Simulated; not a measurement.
**A computed series for CaF2: element substitutions**

Take CaF₂ (space group Pmc2_1, No. 26; a = 3.470 Å, b = 4.105 Å, c = 5.876 Å; a cell from a computed database, its experimental status unchecked) as the base.

Each row replaces one element on all its sites; cell and atoms are relaxed.

All numbers come from Kohn–Sham DFT with the PBEsol functional, run with PAW and 420 eV plane waves, scalar-relativistic without spin-orbit coupling.

| case | band gap | space group | shortest interatomic distance |
|---|---|---|---|
| base | 6.32 eV | Pmc2_1 (No. 26) | 2.188 Å |
| Ca → Be | 8.39 eV | P-4m2 (No. 115) | 1.573 Å |
| F → O | zero | Pmma (No. 51) | 1.857 Å |
| Ca → Mg | 5.81 eV | Pmc2_1 (No. 26) | 1.898 Å |

Stability against distortions was not tested. As relaxed here, BeF2, CaO2 and MgF2 are hypothetical phases, not in the database extracts checked. The final runs are not spin-polarised. All three substituted cells changed shape or symmetry markedly on relaxing and may have left the parent's structure type. In CaO2 the shortest distance is O–O, not Ca–O: the oxygens form evenly spaced chains instead of the O–O pairs of real calcium peroxide, so the zero gap doesn't describe that compound. The functional can also close small gaps.
